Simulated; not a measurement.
Abridged output:

```
Relaxation: its limit of steps is 50 (relax.max_steps)
Pseudopotential: Al, paw, valence charge 3
Pseudopotential: Ru, paw, valence charge 16
Crystal: 2 atoms, lattice volume = 26.284 Å³
Basis set: ecut = 420 eV, 497 PW (Γ), exchange–correlation on 60×60×40 points (8 copies of the dense FFT grid, shifted against one another)
Bands: 14, of which v1, the nominal top of the filled ones, is band 10 counted from 1 (9 counted from 0)
Symmetry: 12 space group operations
k-points: 670 of 6859
Functional: x = pbe(κ = 0.804, μ = 0.2195149727645171), c = pbe(β = 0.06672455060314922)
SCF iter   1: F=—  HF=-6417.462824 eV  |F-HF|=—  |Δ(HF+E_count)|=         —  Δρ=3.32e-3  dr2=3.19e-3  ethr=1.77e-3  ⟨swp⟩=5.0  Hψ=50016  notcnv=0
SCF iter   2: F=—  HF=-6417.462174 eV  |F-HF|=—  |Δ(HF+E_count)|=   6.50e-4  Δρ=2.06e-3  dr2=1.41e-3  ethr=1.68e-5  ⟨swp⟩=2.1  Hψ=16087  notcnv=0
SCF 1 converged in 6 iterations: F = -6417.461872 eV  dr2 = 3.05e-10
relax step   1: F+E_penalty+E_count = -6417.46187152 eV  Δ(F+E_penalty+E_count) = +0.000e0 eV  max|allowed force component| = 1.315e-31 eV/Å  Δτ_max = 0.0000 Å  P = +7.087 GPa  Ω = 26.284 Å³  fix = [a, b, gamma]  reactions: a +9.795, b +9.795 GPa  (6 SCF iters, dr2 threshold 1.00e-7 eV, accepted)
[... steps on the carried basis left out ...]
relax step   3: F+E_penalty+E_count = -6417.46245629 eV  Δ(F+E_penalty+E_count) = +1.060e-6 eV  max|allowed force component| = 2.153e-30 eV/Å  Δτ_max = 0.0000 Å  P = +6.067 GPa  Ω = 26.407 Å³  energy of the carried Pulay correction = -5.457e-5 eV  fix = [a, b, gamma]  reactions: a +9.100, b +9.100 GPa  (7 SCF iters, dr2 threshold 6.87e-9 eV, accepted)
Crystal: 2 atoms, lattice volume = 26.407 Å³
SCF iter   1: F=—  HF=-6417.462506 eV  |F-HF|=—  |Δ(HF+E_count)|=         —  Δρ=1.39e-5  dr2=7.43e-9  ethr=8.22e-9  ⟨swp⟩=3.0  Hψ=74376  notcnv=0
SCF iter   2: F=—  HF=-6417.462513 eV  |F-HF|=—  |Δ(HF+E_count)|=   7.46e-6  Δρ=6.37e-6  dr2=1.25e-9  ethr=3.91e-11  ⟨swp⟩=2.0  Hψ=15601  notcnv=0
SCF 4 converged in 9 iterations: F = -6417.462513 eV  dr2 = 7.84e-20
SCF converged after 9 iterations
Free energy (F): -6417.462513 eV
Internal energy: -6417.411015 eV  (E = F + TS)
E sigma→0 (E₀):  -6417.436764 eV
Entropy (-TS):   -0.051498 eV (-25.749 meV/atom)
Fermi energy:    16.401633 eV
--- Forces (eV/Å), atoms counted from 1 ---
  atom   1  Al    -0.00000000     0.00000000     0.00000000
  atom   2  Ru     0.00000000    -0.00000000     0.00000000
--- Stress (GPa, compression-positive) ---
        9.100146      -0.000000      -0.000000
       -0.000000       9.100146       0.000000
       -0.000000       0.000000       0.003056
  P = ⅓ Tr σ = 6.0678 GPa (60.678 kbar)
--- Relaxed structure (3 steps of the walk, 3 accepted, 1 SCFs on fresh bases) ---
  cell:  # Å, volume = 26.4075 Å³
    - [4.161064369036797, -5.540678446115047e-52, 1.806569343310597e-66]
    - [2.0805321845183986, 3.6035874503681327, -8.468992068970914e-17]
    - [2.0805321845183986, -1.2011958167893777, 1.7611120741631425]
  atoms:
    - { symbol: Al, position: [0.0, 0.49999999999999994, 0.4999999999999999] }
    - { symbol: Ru, position: [4.82130735667461e-37, -2.5713462840760695e-105, -9.913835302014255e-119] }
```

**Question.** What was computed, and what are the main results?

**Answer.** AlRu, 2 atoms in the cell, with PBE, PAW, 420 eV (spin-orbit coupling left out). The last SCF converged to F = -6417.462513 eV, or -3208.7313 eV per atom, at a pressure of 6.07 GPa. The total energy compares only with runs of the same code, potentials and settings.

The cells carry an imposed strain or load. Stability against distortions was not tested. The final runs are not spin-polarised. The cell was made from AlRu in the CsCl type structure (space group Pm-3m, No. 221) by this change: biaxial strain −2.08 %, plane normal [111], relaxed out of plane.

Keys are those of the program.
